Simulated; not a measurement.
An armchair MoS2 nanoribbon, N = 15, bare edges, off equilibrium:

```
CELL_PARAMETERS angstrom
     33.50000     0.00000     0.00000
      0.00000    14.50000     0.00000
      0.00000     0.00000     5.50792
ATOMIC_POSITIONS crystal
  S  0.16776 0.39264 0.66667
  Mo 0.16776 0.50000 0.33333
  S  0.16776 0.60736 0.66667
  S  0.21522 0.39264 0.16667
  Mo 0.21522 0.50000 0.83333
  S  0.21522 0.60736 0.16667
  S  0.26269 0.39264 0.66667
  Mo 0.26269 0.50000 0.33333
  S  0.26269 0.60736 0.66667
  S  0.31015 0.39264 0.16667
  Mo 0.31015 0.50000 0.83333
  S  0.31015 0.60736 0.16667
  S  0.35761 0.39264 0.66667
  Mo 0.35761 0.50000 0.33333
  S  0.35761 0.60736 0.66667
  S  0.40507 0.39264 0.16667
  Mo 0.40507 0.50000 0.83333
  S  0.40507 0.60736 0.16667
  S  0.45254 0.39264 0.66667
  Mo 0.45254 0.50000 0.33333
  S  0.45254 0.60736 0.66667
  S  0.50000 0.39264 0.16667
  Mo 0.50000 0.50000 0.83333
  S  0.50000 0.60736 0.16667
  S  0.54746 0.39264 0.66667
  Mo 0.54746 0.50000 0.33333
  S  0.54746 0.60736 0.66667
  S  0.59493 0.39264 0.16667
  Mo 0.59493 0.50000 0.83333
  S  0.59493 0.60736 0.16667
  S  0.64239 0.39264 0.66667
  Mo 0.64239 0.50000 0.33333
  S  0.64239 0.60736 0.66667
  S  0.68985 0.39264 0.16667
  Mo 0.68985 0.50000 0.83333
  S  0.68985 0.60736 0.16667
  S  0.73731 0.39264 0.66667
  Mo 0.73731 0.50000 0.33333
  S  0.73731 0.60736 0.66667
  S  0.78478 0.39264 0.16667
  Mo 0.78478 0.50000 0.83333
  S  0.78478 0.60736 0.16667
  S  0.83224 0.39264 0.66667
  Mo 0.83224 0.50000 0.33333
  S  0.83224 0.60736 0.66667
```

All values below come from PBE (plane waves to 420 eV, PAW). Mesh 1×1×6. No spin polarisation, so a magnetic state wasn't tested. Isolated but for its images some 11 Å away. An idealised model, cut from the flat sheet. Values not marked SOC lack spin–orbit coupling. Fermi–Dirac width 0.02 eV.

Q: What forces act on the atoms (eV/Å, in the order given)?

A: 
```json
[
 {"atom": "S1", "Fx": "-0.416", "Fy": "0.647", "Fz": "-0.854"},
 {"atom": "Mo2", "Fx": "1.867", "Fy": "0.000", "Fz": "1.554"},
 {"atom": "S3", "Fx": "-0.416", "Fy": "-0.647", "Fz": "-0.854"},
 {"atom": "S4", "Fx": "-0.499", "Fy": "0.221", "Fz": "-0.051"},
 {"atom": "Mo5", "Fx": "-0.446", "Fy": "0.000", "Fz": "0.405"},
 {"atom": "S6", "Fx": "-0.499", "Fy": "-0.221", "Fz": "-0.051"},
 {"atom": "S7", "Fx": "0.072", "Fy": "-0.113", "Fz": "0.014"},
 {"atom": "Mo8", "Fx": "0.098", "Fy": "0.000", "Fz": "-0.163"},
 {"atom": "S9", "Fx": "0.072", "Fy": "0.113", "Fz": "0.014"},
 {"atom": "S10", "Fx": "-0.031", "Fy": "-0.139", "Fz": "0.033"},
 {"atom": "Mo11", "Fx": "0.080", "Fy": "0.000", "Fz": "-0.123"},
 {"atom": "S12", "Fx": "-0.031", "Fy": "0.139", "Fz": "0.033"},
 {"atom": "S13", "Fx": "0.002", "Fy": "-0.149", "Fz": "0.005"},
 {"atom": "Mo14", "Fx": "-0.037", "Fy": "0.000", "Fz": "0.044"},
 {"atom": "S15", "Fx": "0.002", "Fy": "0.149", "Fz": "0.005"},
 {"atom": "S16", "Fx": "-0.004", "Fy": "-0.144", "Fz": "-0.003"},
 {"atom": "Mo17", "Fx": "0.014", "Fy": "0.000", "Fz": "-0.009"},
 {"atom": "S18", "Fx": "-0.004", "Fy": "0.144", "Fz": "-0.003"},
 {"atom": "S19", "Fx": "-0.001", "Fy": "-0.144", "Fz": "-0.001"},
 {"atom": "Mo20", "Fx": "-0.001", "Fy": "0.000", "Fz": "0.005"},
 {"atom": "S21", "Fx": "-0.001", "Fy": "0.144", "Fz": "-0.001"},
 {"atom": "S22", "Fx": "0.000", "Fy": "-0.142", "Fz": "-0.001"},
 {"atom": "Mo23", "Fx": "0.000", "Fy": "0.000", "Fz": "0.000"},
 {"atom": "S24", "Fx": "0.000", "Fy": "0.142", "Fz": "-0.001"},
 {"atom": "S25", "Fx": "0.001", "Fy": "-0.144", "Fz": "-0.001"},
 {"atom": "Mo26", "Fx": "0.001", "Fy": "0.000", "Fz": "0.005"},
 {"atom": "S27", "Fx": "0.001", "Fy": "0.144", "Fz": "-0.001"},
 {"atom": "S28", "Fx": "0.004", "Fy": "-0.144", "Fz": "-0.003"},
 {"atom": "Mo29", "Fx": "-0.014", "Fy": "0.000", "Fz": "-0.009"},
 {"atom": "S30", "Fx": "0.004", "Fy": "0.144", "Fz": "-0.003"},
 {"atom": "S31", "Fx": "-0.002", "Fy": "-0.149", "Fz": "0.005"},
 {"atom": "Mo32", "Fx": "0.037", "Fy": "0.000", "Fz": "0.044"},
 {"atom": "S33", "Fx": "-0.002", "Fy": "0.149", "Fz": "0.005"},
 {"atom": "S34", "Fx": "0.031", "Fy": "-0.139", "Fz": "0.033"},
 {"atom": "Mo35", "Fx": "-0.080", "Fy": "0.000", "Fz": "-0.123"},
 {"atom": "S36", "Fx": "0.031", "Fy": "0.139", "Fz": "0.033"},
 {"atom": "S37", "Fx": "-0.072", "Fy": "-0.113", "Fz": "0.014"},
 {"atom": "Mo38", "Fx": "-0.098", "Fy": "0.000", "Fz": "-0.163"},
 {"atom": "S39", "Fx": "-0.072", "Fy": "0.113", "Fz": "0.014"},
 {"atom": "S40", "Fx": "0.499", "Fy": "0.221", "Fz": "-0.051"},
 {"atom": "Mo41", "Fx": "0.446", "Fy": "0.000", "Fz": "0.405"},
 {"atom": "S42", "Fx": "0.499", "Fy": "-0.221", "Fz": "-0.051"},
 {"atom": "S43", "Fx": "0.416", "Fy": "0.647", "Fz": "-0.854"},
 {"atom": "Mo44", "Fx": "-1.867", "Fy": "0.000", "Fz": "1.554"},
 {"atom": "S45", "Fx": "0.416", "Fy": "-0.647", "Fz": "-0.854"}
]
```
